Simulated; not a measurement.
Input and output of a self-consistent single point for RbLuSe2 (R-3m, 4 atoms in the cell) (unnamed code).

Level of theory: HSE06, default PAW files made with PBE (plane waves; the unnamed code).

```
CELL_PARAMETERS angstrom
      2.02635     1.16992     7.76382
     -2.02635     1.16992     7.76382
      0.00000    -2.33983     7.76382
ATOMIC_POSITIONS crystal
  Rb 0.00000 0.00000 0.00000
  Lu 0.50000 0.50000 0.50000
  Se 0.23049 0.23049 0.23049
  Se 0.76951 0.76951 0.76951
```

Reference input (self-consistent single point, DFT, HSE06, plane waves, default PAW files made with PBE): basis.ecutwfc = 420 eV; kpoints.mp_grid.grid = 4 4 4; hamiltonian.xc = hse06; hamiltonian.pseudopotentials = {kind: paw} (the program's default PAW files); scf.occupations.method = gaussian; scf.occupations.width = 0.02 eV. This run's input differs from it in these lines:

Unnamed-code input:
```diff
@@ -14,3 +14,3 @@
   mp_grid:
-    grid: [4, 4, 4]
+    grid: [5, 5, 5]
 hamiltonian:
```

Output (repeated stretches shortened):

```
   [... inner SCF lines left out ...]
SCF 1 stopped early in 3 iterations: F = -28944.517414 eV  dr2 = 7.53e-5
Functional: x = pbe(κ = 0.804, μ = 0.2195149727645171) + 0.25 (exact − pbe) at short range (hse, ω = 0.20786987370883472 Å⁻¹), c = pbe(β = 0.06672455060314922); HSE06 as pw.x's `hse` composes it (authors' and Libxc's form: `xc: wpbeh`)
Exchange kernel: α = 0.2500, screened, ω = 0.2079 Å⁻¹, Wigner–Seitz truncation, v(0) = 1045.6143 eV·Å³, q-mesh 5×5×5, nearest image of the exchange supercell L = 20.26 Å, pair-density grid 24×24×54, without the augmentation charges, whose exchange [...]
   [... lines left out ...]
hybrid outer 2: dexx = +1.789e-6 eV, tail = 1.10e-7 eV, Δε = 4.25e-3 eV (about 1.73e-4 eV left of the loop's levels), ΔF = 9.77e-3 eV/Å (tail 1.89e-3)
Exchange kernel: α = 0.2500, screened, ω = 0.2079 Å⁻¹, Wigner–Seitz truncation, v(0) = 1045.6143 eV·Å³, q-mesh 5×5×5, nearest image of the exchange supercell L = 20.26 Å, pair-density grid 24×24×54, without the augmentation charges, whose exchange [...]
SCF 4 converged in 2 iterations: F = -28950.397738 eV  dr2 = 1.85e-10
hybrid outer 3: dexx = +9.826e-10 eV, tail = 6.21e-10 eV, Δε = 7.61e-5 eV (about 1.22e-5 eV left of the loop's levels), ΔF = 1.58e-4 eV/Å (tail 1.35e-4)
hybrid SCF converged: 3 outer / 15 inner (+3 warm-up), last move |dexx| = 9.83e-10 eV, tail = 6.21e-10 eV
Stability not checked (fock_operator)
Free energy (F): -28950.397738 eV
Frozen-core exchange: fock
Internal energy: -28950.397738 eV  (E = F + TS)
E sigma→0 (E₀):  -28950.397738 eV
Fermi energy:    9.491674 eV
--- Forces (eV/Å), atoms counted from 1 ---
  atom   1  Rb    -0.00000000     0.00000000     0.00000000
  atom   2  Lu     0.00000000     0.00000000     0.00000000
  atom   3  Se     0.00000000    -0.00000002     0.51207772
  atom   4  Se     0.00000000     0.00000002    -0.51207772
--- Stress (GPa, compression-positive) ---
        4.380427       0.000000       0.000000
        0.000000       4.380427       0.000000
        0.000000       0.000000       4.268234
  P = ⅓ Tr σ = 4.3430 GPa (43.430 kbar)
  The stress holds the Pulay correction. Without it, at fixed plane waves, as pw.x and ABINIT print it: P = 4.3150 GPa
```

The run converged, with 18 iterations in all over 4 SCF loops. Against the reference run the free energy goes down by 5.2 meV/atom, the pressure moves little (4.42 to 4.34 GPa), the largest force hardly changes (0.513 to 0.512 eV/Å) and the gap on the mesh goes from 2.675 to 2.773 eV.

The starting cell comes from a database of computed structures (which also holds hypothetical and non-ambient phases and stackings), without a prior relaxation at this level. Its lattice was rescaled by a random factor within 2.5 % of one. Spin-orbit coupling is off. With a pressure of about 4 GPa the cell is away from its equilibrium volume at this level. The unnamed code's pressure includes its estimate of the finite-basis (Pulay) stress. Another mesh or the band path of this cell gives a smaller gap, so this value is not converged in the mesh.

Cost on one core of a shared machine: roughly 3 min.
